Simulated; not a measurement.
Consider the reaction energy. Reaction: Ni(CS2)2 (Pmmm) + Na (bcc) → NaNi(CS2)2 (Pmmm). The sign is products less reactants.

NaNi(CS2)2 (Pmmm), 8 atoms in the cell; this is a structure built by hand that this text hasn't matched to a measured one; metallic (partly filled levels) with PBE; spin state with PBE: no moments, k-point mesh 10×6×6 on the run's own vectors.
```
NaNiC2S4
1.0
    3.67577     0.00000     0.00000
    0.00000     6.03960     0.00000
    0.00000     0.00000     6.92155
Ni S C Na
1 4 2 1
Direct
  0.00000   0.00000   0.00000
  0.00000   0.25295   0.22523
  0.00000   0.74705   0.22523
  0.00000   0.25295   0.77477
  0.00000   0.74705   0.77477
  0.00000   0.50000   0.10082
  0.00000   0.50000   0.89918
  0.50000   0.50000   0.50000
```

Ni(CS2)2 (Pmmm), 7 atoms in the cell; despite the formula it holds no CS2 molecules but chains of Ni bridged by C2S4 units with a C–C bond, as does the Na compound; this is a structure built by hand that this text hasn't matched to a measured one; metallic (partly filled levels) with PBE; spin state with PBE: no moments, k-point mesh 10×6×6 on the run's own vectors.
```xyz
7
Lattice="3.1563 0.0000 0.0000 0.0000 5.9562 0.0000 0.0000 0.0000 6.8521" Properties=species:S:1:pos:R:3 pbc="T T T"
Ni     0.0000     0.0000     0.0000
S      0.0000     1.4954     1.5586
S      0.0000     4.4608     1.5586
S      0.0000     1.4954     5.2936
S      0.0000     4.4608     5.2936
C      0.0000     2.9781     0.7024
C      0.0000     2.9781     6.1497
```

Na (bcc, Im-3m), 1 atom in the cell, k-point mesh 20×20×20 on the run's own vectors. Conventional cell: a = 4.0833 Å, b = 4.0833 Å, c = 4.0833 Å, α = 90.00°, β = 90.00°, γ = 90.00°.

Plane-wave PAW calculations with the program, its default PAW set, cutoff 420 eV, 500 eV for r2SCAN. The structures are at rest with PBE+D3(BJ); other levels are single points on them. Neutral cells; Fermi-Dirac smearing of at most 0.10 eV in the solids, energies taken to zero width. The lattices are those relaxed with PBE+D3(BJ), so at other levels the solids can be strained, which adds to the spread. A dispersion term (D3(BJ), or D4 for r2SCAN) was computed beside these levels and is taken off wherever the name lacks it. No zero-point or thermal terms. No structure search was made; lower ones may exist. No Hubbard U is applied.

Q: Estimate the value that PBE returns for this input.

A: -2.18 eV, for Ni(CS2)2 (Pmmm) + Na (bcc) → NaNi(CS2)2 (Pmmm).

Q: How does the value move from PBE without dispersion to another functional with a dispersion term?

A: 
| Method | value (eV) | less PBE |
|---|---|---|
| r2SCAN+D4 | -2.47 | -0.29 |

The levels shown span 0.29 eV, from r2SCAN+D4 (-2.47) to PBE (-2.18).
